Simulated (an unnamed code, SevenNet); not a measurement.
CsCl-type TiCo, formation enthalpy

Reference value: -0.428 ± 0.009 eV/atom (measured, 298 K, copied from a table, unchecked, not corrected to a static lattice; as tabulated in Wang et al. (2021), doi:10.1038/s41598-021-94550-5).

Question: What do SevenNet-l3i5, LDA, PBE, PBE-D4, r²SCAN-D4, r²SCAN+rVV10 give, and how far is each from the reference?

Answer: 
```tsv
level (code)	value (eV/atom)	difference (eV/atom)
SevenNet-l3i5	-0.437	-0.009
LDA (unnamed code)	-0.450	-0.022
PBE (unnamed code)	-0.381	+0.047
PBE-D4 (unnamed code)	-0.376	+0.052
r²SCAN-D4 (unnamed code)	-0.268	+0.160
r²SCAN+rVV10 (unnamed code)	-0.273	+0.155
```

Once the reference is moved by up to 0.100 eV/atom (a margin picked here for doubts on the reference and the settings, and for temperature and zero-point motion) and values within 0.010 eV/atom count as equal, the nearest can be SevenNet-l3i5 (-0.009 eV/atom), LDA (-0.022 eV/atom), PBE (+0.047 eV/atom), PBE-D4 (+0.052 eV/atom) or r²SCAN+rVV10 (+0.155 eV/atom).

The measured value isn't corrected to a static lattice, so vibrations enter the comparison. Each level is taken at its own relaxed cell. Cutoffs and k meshes differ between the levels. The unnamed code's density-functional and Hartree–Fock values are scalar-relativistic unless marked +SOC, with PAW data made under PBE.

Machine-learned potentials (SevenNet-l3i5) are trained on DFT data: a solid inside that data is no test of them.

Differences are worked out from the printed values.

The unnamed code is a program for electronic structure.
